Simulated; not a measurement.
## TaC, response to strain

The reference is TaC in the rock salt structure (space group Fm-3m, No. 225; relaxed with 0.1 eV smearing).

```yaml
crystal:
  lattice:
    - [0.00000, 2.23793, 2.23793]
    - [2.23793, 0.00000, 2.23793]
    - [2.23793, 2.23793, 0.00000]
  atoms:
    - { symbol: C, position: [0.00000, 0.00000, 0.00000] }
    - { symbol: Ta, position: [0.50000, 0.50000, 0.50000] }
```

Cartesian axes are those of the cell as printed.

Strains are applied to the cell and any free atomic positions relax; under biaxial strain the out-of-plane vector relaxes too; under stress the whole cell relaxes.

The values are results of an electronic-structure code, PBE, PAW, cutoff 420 eV, without spin-orbit coupling, not measurements.

Notes on the quantities. pressure: mean of the normal stresses; energy relative to the base: free energy F.

| variant | shortest interatomic distance | pressure | energy relative to the base |
|---|---|---|---|
| base | 4.229 bohr | 0.0 GPa | 0 meV/atom |
| biaxial strain −3.51 %, plane normal [001] | 4.081 bohr | 23.4 GPa | +79 meV/atom |
| biaxial strain −0.66 %, plane normal [001] | 4.201 bohr | (withheld) | +2.5 meV/atom |
| biaxial strain +1.73 %, plane normal [111] | 4.261 bohr | -6.7 GPa | +12 meV/atom |
| isotropic strain +1.74 % | 4.303 bohr | -15.0 GPa | +29 meV/atom |
| isotropic strain +5.07 % | 4.443 bohr | -35.1 GPa | +0.223 eV/atom |
| uniaxial strain ε_zz = −4.29 % | 4.048 bohr | 17.1 GPa | +55 meV/atom |
| tensor shear ε_xy = −0.62 % | 4.229 bohr | 0.0 GPa | (withheld) |
| uniaxial stress, 5 GPa tension along z | 4.225 bohr | – | +1.3 meV/atom |
| tensor shear ε_xy = −2.13 % | 4.229 bohr | 0.2 GPa | +11 meV/atom |

What belongs in the blanks?


- biaxial strain −0.66 %, plane normal [001], pressure: 3.7 GPa
- tensor shear ε_xy = −0.62 %, energy relative to the base: +1.0 meV/atom

Beyond what the load breaks, stability against distortions was not tested. Competing phases were not computed, and the real material may leave this structure well within this range. All final runs are without spin polarisation. An odd electron count without spin: TaC.
